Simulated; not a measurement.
## A series of runs on LiMn2F6 (P4_2/mnm, 18 atoms in the cell)

```xyz
18
Lattice="4.7452 0.0000 0.0000 0.0000 4.7452 0.0000 0.0000 0.0000 9.6200" Properties=species:S:1:pos:R:3 pbc="T T T"
Li     0.0000     0.0000     0.0000
Li     2.3726     2.3726     4.8100
Mn     2.3726     2.3726     1.5962
Mn     2.3726     2.3726     8.0239
Mn     0.0000     0.0000     6.4062
Mn     0.0000     0.0000     3.2139
F      1.4390     3.3062     0.0000
F      3.3062     1.4390     0.0000
F      3.8117     3.8117     4.8100
F      0.9336     0.9336     4.8100
F      0.9614     0.9614     1.6097
F      3.7838     3.7838     8.0103
F      1.4112     3.3341     6.4197
F      3.3341     1.4112     3.2003
F      3.7838     3.7838     1.6097
F      0.9614     0.9614     8.0103
F      3.3341     1.4112     6.4197
F      1.4112     3.3341     3.2003
```
Moments meant for the start (each program seeds them in its own way; μB, in the order of the atoms Li Li Mn Mn Mn Mn F F F F F F F F F F F F): 0.0 0.0 4.0 4.0 4.0 4.0 0.0 0.0 0.0 0.0 0.0 0.0 0.0 0.0 0.0 0.0 0.0 0.0.

Base run A: the program with LDA (PW92), default PAW files made with PBE, self-consistent single point.

Its settings: basis.ecutwfc = 420 eV; kpoints.mp_grid.grid = 6 6 3; hamiltonian.xc = lda; hamiltonian.pseudopotentials = {kind: paw} (the program's default PAW files); magnetization.spin_polarized = true; scf.occupations.method = cold; scf.occupations.width = 0.2 eV.

The starting cell comes from a database of computed structures (which also holds hypothetical and non-ambient phases and stackings), without a prior relaxation at this level. Its lattice was rescaled by a random factor within 2.5 % of one. The magnetic order is the one reached from the typed start; others were not searched systematically. In the base run, with a pressure of about -11 GPa the cell is away from its equilibrium volume at this level. The program's pressure includes its estimate of the finite-basis (Pulay) stress.

ΔF is the free energy per atom less that of run A. 

Runs:
- B: scf.algorithm: default → direct_min
- C: scf.eigensolver.kind: default (the program chose band_cg) → davidson
- D: basis.precision: default → f64
- E: scf.self_checks: default → high

```csv
run,ΔF (meV/atom),pressure (GPa),largest force (eV/Å),size of the net moment (μB/atom),iterations
A,0.00,-11.31,0.619,1.00,16
B,0.00,-11.31,0.619,1.00,19
C,0.00,-11.31,0.619,1.00,17
D,0.00,-11.31,0.619,1.00,16
E,0.00,-11.31,0.619,1.00,16
```

Runs B, C, D, E gave the same state as A (within 1 meV/atom and 0.1 μB a site). The fewest iterations to that state were 16 (A, D, E); the most were 19.

Keys are those of the program.
